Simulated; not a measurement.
Unnamed-code run on TiC (I4mm, 2 atoms in the cell): self-consistent single point.

Method of the run: PBE (plane waves, PAW; the unnamed code).

```
TiC
1.0
    0.00000     2.15850     2.15850
    2.15850     0.00000     2.15850
    2.15850     2.15850     0.00000
Ti C
1 1
Direct
  0.01158   0.01158   0.98842
  0.50000   0.50000   0.50000
```

Reference input (self-consistent single point, DFT, PBE, plane waves, default PAW files): basis.ecutwfc = 420 eV; kpoints.mp_grid.grid = 13 13 13; hamiltonian.xc = pbe; hamiltonian.pseudopotentials = {kind: paw} (the program's default PAW files); scf.occupations.method = fermi_dirac; scf.occupations.width = 0.1 eV. This run's input differs from it in these lines:

Unnamed-code input:
```diff
@@ -12,3 +12,3 @@
   mp_grid:
-    grid: [13, 13, 13]
+    grid: [14, 14, 14]
 hamiltonian:
@@ -20,3 +20,3 @@
     method: fermi_dirac
-    width: 0.1 eV
+    width: 0.3 eV
 output:
```

Log, with long lists cut:

```
SCF iter   1: F=—  HF=-2752.313248 eV  |F-HF|=—  |Δ(HF+E_count)|=         —  Δρ=4.78e-3  dr2=5.02e-3  ethr=1.77e-3  ⟨swp⟩=4.9  Hψ=32628  notcnv=0
all-band conjugate gradients solve this SCF's bands
automatic band count: the SCF goes on with 18 bands, as 13 were too few: the levels above may hold too much charge
preconditioner: auto → none
SCF iter   2: F=—  HF=-2752.312457 eV  |F-HF|=—  |Δ(HF+E_count)|=   7.90e-4  Δρ=3.40e-3  dr2=2.76e-3  ethr=3.14e-5  ⟨swp⟩=1.0  Hψ=6344  notcnv=0
   [... lines left out ...]
SCF iter   4: F=—  HF=-2752.311981 eV  |F-HF|=—  |Δ(HF+E_count)|=   1.29e-5  Δρ=1.21e-4  dr2=6.33e-7  ethr=4.11e-7  ⟨swp⟩=2.1  Hψ=6020  notcnv=0
iter 5 did not close the SCF: its close was put off for the readings that it lacked (scf_convergence_deferred on its scf_iter line)
SCF iter   5: F=-2752.311982 eV  HF=-2752.311982 eV  |F-HF|=6.14e-8  |Δ(HF+E_count)|=   7.96e-7  Δρ=2.25e-5  dr2=7.33e-8  ethr=3.96e-9  ⟨swp⟩=2.3  Hψ=5009  notcnv=0
SCF iter   6: F=-2752.311982 eV  HF=-2752.311982 eV  |F-HF|=1.59e-9  |Δ(HF+E_count)|=   2.45e-8  Δρ=4.06e-6  dr2=2.49e-9  ethr=4.58e-10  ⟨swp⟩=4.9  Hψ=16420  notcnv=0
SCF 1 converged in 6 iterations: F = -2752.311982 eV  dr2 = 2.49e-9
Free energy (F): -2752.311982 eV
Internal energy: -2752.183830 eV  (E = F + TS)
E sigma→0 (E₀):  -2752.247906 eV
Entropy (-TS):   -0.128152 eV (-64.076 meV/atom)
Fermi energy:    14.862595 eV
--- Forces (eV/Å), atoms counted from 1 ---
  atom   1  Ti     0.00000000     0.00000000    -0.48757408
  atom   2  C      0.00000000     0.00000000     0.48754121
--- Stress (GPa, compression-positive) ---
        3.376076       0.000000       0.000000
        0.000000       3.376076       0.000000
        0.000000       0.000000       4.124090
  P = ⅓ Tr σ = 3.6254 GPa (36.254 kbar)
  The stress holds the Pulay correction. Without it, at fixed plane waves, as pw.x and ABINIT print it: P = 3.3519 GPa
```

The run converged in 6 iterations. Against the reference run the free energy goes down by 24.6 meV/atom, the pressure goes from 3.16 to 3.63 GPa and the largest force moves little (0.482 to 0.488 eV/Å).

The starting cell has typed, rounded lattice constants, without a prior relaxation at this level. Its lattice was rescaled by up to half a per cent. One atom was moved a little off its site on purpose. Spin polarisation is off. With a pressure of about 4 GPa the cell is away from its equilibrium volume at this level. The unnamed code's pressure includes its estimate of the finite-basis (Pulay) stress.
